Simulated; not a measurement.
A run: NiSi2 with a change (biaxial strain +2.61 %, plane normal [110], relaxed out of plane); PBE, scalar-relativistic without spin-orbit coupling.

Input:

Input:
```yaml
crystal:
  lattice:
    - [0, 0, -3.7678470941]
    - [-1.9752090286, 2.7933673967, -1.883923547]
    - [1.9752090286, 2.7933673967, -1.883923547]
  atoms:
    - { symbol: Ni, position: [1, 0, 0] }
    - { symbol: Si, position: [0.2439824528, 0.2560175472, 0.2560175472] }
    - { symbol: Si, position: [0.7560175472, 0.7439824528, 0.7439824528] }
basis: { ecutwfc: 420, ecutrho_ratio: 4, xc_grid: 2, fft_grid_basis: typed }
kpoints: { mp_grid: { grid: [15, 15, 15] } }
hamiltonian:
  xc: pbe
  dispersion: none
  pseudopotentials: { kind: paw }
scf: { occupations: { method: fermi_dirac, width: 0.05 }, convergence: { dr2_threshold: 0.0000000003 } }
output: { forces: true, stress: true }
checkpoint: { write: state.ck, write_every: 1000 }
```

Output (explanatory and most iteration lines left out):

```
Pseudopotential: Ni, paw, valence charge 18
Pseudopotential: Si, paw, valence charge 4
Crystal: 3 atoms, lattice volume = 41.578 Å³
Basis set: ecut = 420 eV, 829 PW (Γ), exchange–correlation on 54×54×54 points (8 copies of the dense FFT grid, shifted against one another)
Bands: 17, of which v1, the nominal top of the filled ones, is band 13 counted from 1 (12 counted from 0)
Symmetry: 8 space group operations
Space group: Immm (ITA 71), of the structure as read, at distance tolerance 3.5e-5 Å
k-points: 512 of 3375
Functional: x = pbe(κ = 0.804, μ = 0.2195149727645171), c = pbe(β = 0.06672455060314922)
SCF iter   1: F=—  HF=-7112.370257 eV  |F-HF|=—  |Δ(HF+E_count)|=         —  Δρ=9.04e-3  dr2=2.40e-2  ethr=1.77e-3  ⟨swp⟩=5.3  Hψ=45161  notcnv=0
SCF iter   2: F=—  HF=-7112.368482 eV  |F-HF|=—  |Δ(HF+E_count)|=   1.77e-3  Δρ=2.92e-3  dr2=3.15e-3  ethr=9.22e-5  ⟨swp⟩=2.0  Hψ=14419  notcnv=0  defer=1
SCF 1 converged in 9 iterations: F = -7112.368197 eV  dr2 = 1.01e-10
SCF converged after 9 iterations
Free energy (F): -7112.368197 eV
Internal energy: -7112.360860 eV  (E = F + TS)
E sigma→0 (E₀):  -7112.364528 eV
Entropy (-TS):   -0.007337 eV (-2.446 meV/atom)
Fermi energy:    12.339752 eV
--- Forces (eV/Å), atoms counted from 1 ---
  atom   1  Ni    -0.00000000     0.00000000     0.00000000
  atom   2  Si     0.00000000    -0.00653989    -0.00000000
  atom   3  Si    -0.00000000     0.00653989     0.00000000
--- Stress (GPa, compression-positive) ---
       -6.780656       0.000000      -0.000000
        0.000000      -4.876146      -0.000000
       -0.000000      -0.000000       0.098927
  P = ⅓ Tr σ = -3.8526 GPa (-38.526 kbar)
```

A biaxial case was relaxed in a doubled cell and then solved in the primitive one. Without a gap, meshes like the base's 15×15×15 leave anisotropic stresses uncertain by several tenths of a GPa, and small strain energies with them. No phonon test of stability was made. The final runs are not spin-polarised. The cell was made from NiSi₂ (space group Fm-3m, No. 225; non-magnetic) by this change: biaxial strain +2.61 %, plane normal [110], relaxed out of plane.
